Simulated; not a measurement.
Monolayer InSe under +4 % biaxial strain

Level of theory: PBE (plane waves to 420 eV, PAW).

Slab: 4 atoms; k 9x9x1, smearing 0.025 eV, dipole-corrected; all atoms relaxed; start symmetry kept, larger cells not searched; no spin, no spin-orbit, no U.

```yaml
gap_of_the_slab_on_its_k_mesh: 0.78 eV
highest_filled_level_below_the_top_vacuum_level: 5.78 eV
energy_released_by_relaxation: 0.041 eV
cost: about 40 core-seconds (a rough figure)
```
